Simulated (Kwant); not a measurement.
Model system: π system c1ccncc1 between two chain leads. The π system is taken as planar. Atoms are numbered from 0 in the order of the SMILES. Site energies (eV, carbon 0): [0.0, 0.0, 0.0, -1.2, 0.0, 0.0]. Bonds (i, j, β in eV): (0,1,-2.4) (1,2,-2.4) (2,3,-2.4) (3,4,-2.4) (4,5,-2.4) (5,0,-2.4). Leads: chains of hopping −3.6 eV, joined by −1.2 eV to atoms 0 and 2.

Site energies and bond integrals are typed Hückel values.

Computed with Kwant: Hückel tight-binding model, one pz orbital an atom, one spin, coherent transport at 0 K. Conductance is in e²/h.

Sweep values stay those of the base run.

Base results: transmission at E = 0 0.0017; mean G (e²/h) over the sweep 0.076.

Q: What follows from this one change: contacts moved from atoms [0, 2] to [1, 2]?

A: transmission at E = 0 0.0017 → 0.027; mean G over the sweep 0.076 → 0.17 e²/h.

Q: What follows from this one change: contacts moved from atoms [0, 2] to [2, 4]?

A: transmission at E = 0 little changed (0.0017); mean G over the sweep 0.076 → 0.18 e²/h.
